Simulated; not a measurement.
The parent structure is CaSe in the rock salt structure (space group Fm-3m, No. 225; a = 5.9579 Å). Axes: x, y, z lie along the cube axes.

Calculations: PBE, PAW, 420 eV (no SOC).

Modification: uniaxial strain ε_zz = +3.00 %, all other strain components held at zero, atoms relaxed at fixed cell.

Q: Predict the stress tensor and what it implies for the stiffness.

A: Stress of the strained cell less that of the base (GPa, compression positive):
```
  -0.56    0.00    0.00
   0.00   -0.56    0.00
   0.00    0.00   -2.60
```

Then −Δσ_ii/ε with ε = 0.0300 gives secant stiffness values (nonlinear terms included at this strain): C33 ≈ 87 GPa, C13 ≈ 19 GPa and C23 ≈ 19 GPa.

As a check, the harmonic strain energy −½ V₀ Δσ:ε is 6.4 meV/atom; the computed energy rise is 6.8 meV/atom.

Stability against distortions was not tested.
